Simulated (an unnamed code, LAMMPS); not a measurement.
Crystalline Si, 1000 atoms, one frame of classical dynamics at 1400 K, cell scaled from the potential's lattice parameter to the PBE one and held. Cell 27.35 × 27.35 × 27.35 Å, Si1000, 1000 atoms. Prepared with modified Tersoff potential of Kumagai et al. (Si.tersoff.mod) (LAMMPS): 30 ps at 1400 K at fixed volume, last frame. The 60 atoms nearest one atom, with forces from the unnamed code with PBE, support functions at accuracy medium on the grid of 420 eV on the whole cell:

```tsv
x (Å)	y	z	Fx (eV/Å)	Fy	Fz
0.000	0.000	0.000	0.59	0.72	-0.57
-1.145	-1.333	-1.426	1.90	-0.62	-0.95
1.312	-1.485	1.168	0.97	0.48	0.09
-1.486	1.354	1.133	0.60	1.17	1.39
1.253	1.446	-1.535	0.08	-1.99	-0.48
-2.449	-0.034	-2.599	-0.80	0.69	-1.55
2.385	-0.076	2.749	0.81	0.53	-0.85
2.610	2.542	-0.137	0.56	0.89	1.41
-2.410	-2.719	-0.327	-1.77	-1.80	2.30
0.092	-2.895	2.433	-0.96	-0.93	0.98
-2.730	0.218	2.734	0.84	-2.77	-1.60
-0.139	2.763	2.763	-0.16	0.28	-0.33
2.771	-2.777	-0.227	-1.71	0.56	-0.75
2.754	-0.071	-2.856	-0.89	0.92	-0.38
-2.645	2.971	-0.179	-0.19	-1.31	1.83
-0.014	2.700	-3.009	-0.96	-0.25	0.46
0.086	-2.748	-2.991	0.29	0.00	2.09
-3.720	1.406	-1.358	-1.87	-0.13	-0.69
3.928	1.116	1.216	0.08	-0.21	0.42
-3.907	-1.356	1.233	-0.70	-0.14	0.28
-1.468	-1.634	3.740	0.33	1.17	1.09
1.385	3.966	1.320	-0.34	-0.63	0.54
-1.248	4.059	-1.464	2.20	-0.45	-0.20
4.096	-1.347	-1.460	-1.14	-2.24	-2.46
1.174	1.440	4.190	0.75	-0.74	0.25
-1.106	-4.387	1.079	-1.63	1.24	0.07
-1.472	1.240	-4.274	0.42	0.83	1.16
1.268	-1.370	-4.329	1.84	0.87	-0.18
1.451	-4.321	-1.615	-0.14	0.31	-0.53
-5.306	0.167	-0.214	0.73	-1.02	1.39
0.116	5.322	-0.084	0.52	-0.51	-0.10
5.381	-0.157	-0.249	1.62	2.38	1.80
-0.070	-0.236	5.442	-0.41	0.32	-1.04
0.106	0.252	-5.520	-0.72	-1.72	-0.84
-3.784	-1.319	-3.999	-1.32	-0.31	-0.88
3.899	-1.455	3.852	1.14	-0.10	-0.09
4.114	-3.883	1.120	1.08	-1.00	1.18
-3.841	4.109	1.438	0.22	-0.09	1.22
0.109	-5.814	-0.221	0.07	0.35	-0.78
4.027	4.117	-1.039	0.73	0.52	-1.43
-3.914	-4.006	-1.707	-1.32	0.09	1.26
-1.408	-3.876	-4.196	-0.85	-1.19	-1.63
4.017	1.652	-4.025	-0.42	-1.92	-1.69
-4.031	1.275	4.151	-0.73	1.20	0.11
1.436	4.030	-4.159	-0.38	1.41	-0.46
1.287	-4.301	4.013	-0.19	-0.18	-2.34
-1.301	4.306	4.343	1.28	-0.59	-0.24
2.540	-2.846	5.049	1.82	-0.44	1.97
-2.547	5.300	-2.677	-1.93	1.50	-0.02
5.304	2.706	-2.519	0.22	0.95	0.63
2.829	5.168	2.694	0.88	0.85	0.28
-5.404	2.694	-2.485	-0.39	0.10	-1.15
5.565	2.306	2.579	-1.50	0.70	-0.34
-5.311	2.696	2.757	0.43	-0.39	-0.65
2.898	-5.363	2.467	-0.24	-0.37	1.09
2.761	5.393	-2.736	1.25	-0.31	-0.32
-2.361	5.573	2.754	-1.23	-0.16	-1.07
-2.709	-5.549	2.502	-0.83	0.66	-0.56
-2.953	2.559	-5.414	0.80	1.02	0.23
-2.757	2.754	5.429	0.75	-0.57	0.51
```
